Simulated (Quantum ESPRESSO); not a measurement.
# Worked example: self-consistent single point of LaGe₃Ir (I4mm, 5 atoms in the cell) in Quantum ESPRESSO

Computed with LDA (PZ), GBRV 1.5 ultrasoft (LDA) pseudopotentials (plane waves; Quantum ESPRESSO 7.5).

Input as run:

```fortran
&control
    calculation = 'scf'
    outdir = './tmp/'
    pseudo_dir = './'
    verbosity = 'high'
    tprnfor = .true.
    tstress = .true.
/
&system
    ibrav = 0
    celldm(1) = 11.2786779736
    nat = 5
    ntyp = 3
    ecutwfc = 50
    ecutrho = 400
    occupations = 'smearing'
    smearing = 'gauss'
    degauss = 0.0073499
/
&electrons
    conv_thr = 1.0d-9
    mixing_beta = 0.4
/
ATOMIC_SPECIES
La   138.9055  la_lda_v1.uspp.F.UPF
Ge    72.6300  ge_lda_v1.4.uspp.F.UPF
Ir   192.2170  ir_lda_v1.2.uspp.F.UPF
ATOMIC_POSITIONS crystal
La    0.5785300000    0.5785300000    0.0000000000
Ge    0.3426300000    0.8426300000    0.5000000000
Ge    0.8426300000    0.3426300000    0.5000000000
Ge    0.0004900000    0.0004900000    0.0000000000
Ir    0.2387700000    0.2387700000    0.0000000000
K_POINTS automatic
5 5 5  0 0 0
CELL_PARAMETERS alat
  -0.3736811823     0.3736811823     0.8489550919
   0.3736811823    -0.3736811823     0.8489550919
   0.3736811823     0.3736811823    -0.8489550919
```

Output (repeated stretches shortened):

```
     Message from routine setup:
     using ibrav=0 with symmetry is DISCOURAGED, use correct ibrav instead
     G-vector sticks info
     --------------------
     sticks:   dense  smooth     PW     G-vecs:    dense   smooth      PW
     Sum        3621    1817    533                91889    32467    5199

     bravais-lattice index     =            0
     lattice parameter (alat)  =      11.2787  a.u.
     unit-cell volume          =     680.3333 (a.u.)^3
     number of atoms/cell      =            5
     number of atomic types    =            3
     number of electrons       =        68.00
     number of Kohn-Sham states=           41
     kinetic-energy cutoff     =      50.0000  Ry
     charge density cutoff     =     400.0000  Ry
     scf convergence threshold =      1.0E-09
     mixing beta               =       0.4000
     number of iterations used =            8  plain     mixing
     Exchange-correlation= SLA  PZ   NOGX NOGC
                           (   1   1   0   0   0   0   0)

     crystal axes: (cart. coord. in units of alat)
               a(1) = (  -0.373681   0.373681   0.848955 )
               a(2) = (   0.373681  -0.373681   0.848955 )
               a(3) = (   0.373681   0.373681  -0.848955 )

     reciprocal axes: (cart. coord. in units 2 pi/alat)
               b(1) = (  0.000000  1.338039  0.588959 )
               b(2) = (  1.338039  0.000000  0.588959 )
               b(3) = (  1.338039  1.338039  0.000000 )

     ./la_lda_v1.uspp.F.UPF
     Pseudo is Ultrasoft + core correction, Zval = 11.0
     Using radial grid of  995 points,  8 beta functions with:
     Q(r) pseudized with  8 coefficients,  rinner =    1.700   1.700   1.700
                                                       1.700   1.700   1.700
                                                       1.700

     ./ge_lda_v1.4.uspp.F.UPF
     Pseudo is Ultrasoft + core correction, Zval = 14.0
   [... lines left out ...]
         5        Ir     tau(   5) = (   0.0000000   0.0000000   0.4054100  )

   Crystallographic axes

     site n.     atom                  positions (cryst. coord.)
         1        La     tau(   1) = (  0.5785300  0.5785300  0.0000000  )
         2        Ge     tau(   2) = (  0.3426300  0.8426300  0.5000000  )
         3        Ge     tau(   3) = (  0.8426300  0.3426300  0.5000000  )
         4        Ge     tau(   4) = (  0.0004900  0.0004900  0.0000000  )
         5        Ir     tau(   5) = (  0.2387700  0.2387700  0.0000000  )

     number of k points=    18  Gaussian smearing, width (Ry)=  0.0073
                       cart. coord. in units 2pi/alat
        k(    1) = (   0.0000000   0.0000000   0.0000000), wk =   0.0160000
        k(    2) = (   0.2676078   0.2676078   0.0000000), wk =   0.0640000
        k(    3) = (   0.5352156   0.5352156   0.0000000), wk =   0.0640000
   [... 15 lines left out ...]

     Dense  grid:    91889 G-vectors     FFT dimensions: (  72,  72,  72)

     Smooth grid:    32467 G-vectors     FFT dimensions: (  54,  54,  54)

     Initial potential from superposition of free atoms

     starting charge      67.4692, renormalised to      68.0000

     negative rho (up, down):  4.394E-01 0.000E+00
     Self-consistent Calculation

     iteration #  1     ecut=    50.00 Ry     beta= 0.40
     Davidson diagonalization with overlap

---- Real-time Memory Report at c_bands before calling an iterative solver
           871 MiB given to the printing process from OS
           131 MiB allocation reported by mallinfo(arena+hblkhd)
------------------
     ethr =  1.00E-02,  avg # of iterations =  2.0

     negative rho (up, down):  3.753E-01 0.000E+00

     total energy              =    -923.16614319 Ry
     estimated scf accuracy    <       1.27200374 Ry

     iteration #  2     ecut=    50.00 Ry     beta= 0.40
     Davidson diagonalization with overlap

---- Real-time Memory Report at c_bands before calling an iterative solver
           942 MiB given to the printing process from OS
           145 MiB allocation reported by mallinfo(arena+hblkhd)
------------------
     ethr =  1.87E-03,  avg # of iterations =  5.9

     negative rho (up, down):  3.858E-01 0.000E+00

     total energy              =    -923.46725969 Ry
   [... lines left out ...]
     estimated scf accuracy    <       0.05804585 Ry

   [... 9 blocks of this kind left out ...]

     iteration # 13     ecut=    50.00 Ry     beta= 0.40
     Davidson diagonalization with overlap

---- Real-time Memory Report at c_bands before calling an iterative solver
           949 MiB given to the printing process from OS
           155 MiB allocation reported by mallinfo(arena+hblkhd)
------------------
     ethr =  3.01E-11,  avg # of iterations =  2.0

     negative rho (up, down):  3.713E-01 0.000E+00

     total energy              =    -923.63162955 Ry
     estimated scf accuracy    <          4.0E-09 Ry

     iteration # 14     ecut=    50.00 Ry     beta= 0.40
     Davidson diagonalization with overlap

---- Real-time Memory Report at c_bands before calling an iterative solver
           949 MiB given to the printing process from OS
           155 MiB allocation reported by mallinfo(arena+hblkhd)
------------------
     ethr =  5.91E-12,  avg # of iterations =  4.4

     negative rho (up, down):  3.713E-01 0.000E+00
     End of self-consistent calculation

          k = 0.0000 0.0000 0.0000 (  4125 PWs)   bands (ev):

   -35.4217 -35.4217 -35.3920 -19.3983 -11.1864 -11.1815 -11.1552 -11.1552
   -11.1492 -11.0978 -11.0814 -11.0814 -11.0812 -11.0711 -10.9912 -10.9749
   -10.9635 -10.9446 -10.9446  -3.1342  -2.9843  -2.9843   1.4570   6.0256
     6.0261   8.7079   8.7079   9.5754  10.3517  10.8175  10.9042  12.0899
    12.0899  13.5048  13.5048  14.7420  14.7899  15.4798  15.5233  15.5233
    15.6669

     occupation numbers
     1.0000   1.0000   1.0000   1.0000   1.0000   1.0000   1.0000   1.0000
     1.0000   1.0000   1.0000   1.0000   1.0000   1.0000   1.0000   1.0000
     1.0000   1.0000   1.0000   1.0000   1.0000   1.0000   1.0000   1.0000
     1.0000   1.0000   1.0000   1.0000   1.0000   1.0000   1.0000   1.0000
     1.0000   0.5416   0.5416   0.0000   0.0000   0.0000   0.0000   0.0000
     0.0000

          k = 0.2676 0.2676 0.0000 (  4073 PWs)   bands (ev):

   -35.4221 -35.4221 -35.3917 -19.3918 -11.1830 -11.1643 -11.1581 -11.1523
   -11.1509 -11.1000 -11.0917 -11.0900 -11.0820 -11.0699 -10.9908 -10.9719
   -10.9669 -10.9465 -10.9445  -3.1264  -3.0733  -3.0497   2.1157   5.2940
     5.9505   8.1584   9.0657   9.8811  10.3055  10.7822  11.3060  11.6987
    12.1011  12.5740  13.2998  15.0654  15.3763  15.4329  15.5049  15.5267
    15.6827

     occupation numbers
     1.0000   1.0000   1.0000   1.0000   1.0000   1.0000   1.0000   1.0000
     1.0000   1.0000   1.0000   1.0000   1.0000   1.0000   1.0000   1.0000
     1.0000   1.0000   1.0000   1.0000   1.0000   1.0000   1.0000   1.0000
     1.0000   1.0000   1.0000   1.0000   1.0000   1.0000   1.0000   1.0000
     1.0000   1.0000   0.9987   0.0000   0.0000   0.0000   0.0000   0.0000
     0.0000

   [... 16 blocks of this kind left out ...]

     the Fermi energy is    13.5122 ev

!    total energy              =    -923.63162933 Ry
     estimated scf accuracy    <          4.6E-10 Ry
     smearing contrib. (-TS)   =      -0.00058502 Ry
     internal energy E=F+TS    =    -923.63104430 Ry

     The total energy is F=E-TS. E is the sum of the following terms:
     one-electron contribution =    -428.79799077 Ry
     hartree contribution      =     274.99628739 Ry
     xc contribution           =    -271.17683585 Ry
     ewald contribution        =    -498.65250508 Ry

     convergence has been achieved in  14 iterations

     negative rho (up, down):  3.713E-01 0.000E+00

     Forces acting on atoms (cartesian axes, Ry/au):

     atom    1 type  1   force =    -0.00000000   -0.00000000   -0.00021214
     atom    2 type  2   force =     0.00000000    0.00000000   -0.00611876
     atom    3 type  2   force =     0.00000000    0.00000000   -0.00611876
     atom    4 type  2   force =     0.00000000   -0.00000000    0.00815556
     atom    5 type  3   force =     0.00000000    0.00000000    0.00429411

     Total force =     0.012644     Total SCF correction =     0.000043

     negative rho (up, down):  3.713E-01 0.000E+00
          total   stress  (Ry/bohr**3)                   (kbar)     P=      -59.33
  -0.00040136   0.00000000  -0.00000000          -59.04        0.00       -0.00
   0.00000000  -0.00040136  -0.00000000            0.00      -59.04       -0.00
   0.00000000   0.00000000  -0.00040720            0.00        0.00      -59.90

   JOB DONE.
```

The run converged in 14 iterations.

The starting cell comes from a database of computed structures (which also holds hypothetical and non-ambient phases and stackings), without a prior relaxation at this level. Its lattice was rescaled by up to half a per cent. Spin polarisation is off. With a pressure of about -6 GPa the cell is away from its equilibrium volume at this level.

Cost on one core of a shared machine: roughly 3 min.
